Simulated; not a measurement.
# CdTe: response to strain

Consider CdTe in the rock salt structure (space group Fm-3m, No. 225; a = 6.127 Å; relaxed with 0.1 eV smearing). Axes: x, y, z lie along the cube axes.

Strains are applied to the cell and any free atomic positions relax; under biaxial strain the out-of-plane vector relaxes too.

Levels (PAW): PBE (420 eV, scalar-relativistic without spin-orbit coupling); PBEsol (420 eV, scalar-relativistic without spin-orbit coupling).

The base cell above is that of PBE; each level relaxes its own structures.

Notes on the quantities. energy relative to the base: free energy F.

| case | energy relative to the base, PBE | energy relative to the base, PBEsol |
|---|---|---|
| biaxial strain −0.66 %, plane normal [001], relaxed out of plane | +0.7 meV/atom | +0.9 meV/atom |
| biaxial strain −0.26 %, plane normal [001], relaxed out of plane | +0.1 meV/atom | +0.1 meV/atom |
| biaxial strain −1.78 %, plane normal [111], relaxed out of plane | +3.8 meV/atom | ___ |
| biaxial strain −0.86 %, plane normal [111], relaxed out of plane | +0.9 meV/atom | ___ |
| biaxial strain +4.83 %, plane normal [111], relaxed out of plane | +26 meV/atom | ___ |
| isotropic strain −1.43 % | +8.0 meV/atom | ___ |
| isotropic strain −0.20 % | +0.1 meV/atom | +0.2 meV/atom |
| uniaxial strain ε_zz = −4.66 % | +20 meV/atom | +23 meV/atom |
| uniaxial strain ε_zz = −3.46 % | +10 meV/atom | ___ |
| strain tensor (xx, yy, zz, yz, xz, xy) = (−0.36, +0.89, −3.59, +0.84, +0.96, +0.73) % | +12 meV/atom | +14 meV/atom |
| tensor shear ε_xy = −0.68 % | +0.3 meV/atom | +0.3 meV/atom |
| tensor shear ε_yz = −1.48 % | +1.3 meV/atom | ___ |

Q: Complete the table.

A: 
- biaxial strain −1.78 %, plane normal [111], relaxed out of plane, energy relative to the base, PBEsol: +4.0 meV/atom
- biaxial strain −0.86 %, plane normal [111], relaxed out of plane, energy relative to the base, PBEsol: +0.9 meV/atom
- biaxial strain +4.83 %, plane normal [111], relaxed out of plane, energy relative to the base, PBEsol: +27 meV/atom
- isotropic strain −1.43 %, energy relative to the base, PBEsol: +9.2 meV/atom
- uniaxial strain ε_zz = −3.46 %, energy relative to the base, PBEsol: +12 meV/atom
- tensor shear ε_yz = −1.48 %, energy relative to the base, PBEsol: +1.3 meV/atom

The two levels differ by at most about 3.4 meV/atom. Near ties aside, they put the cases in the same order.

No phonon test of stability was made. All final runs are without spin polarisation. This is not the structure that CdTe has at room temperature and ambient pressure.
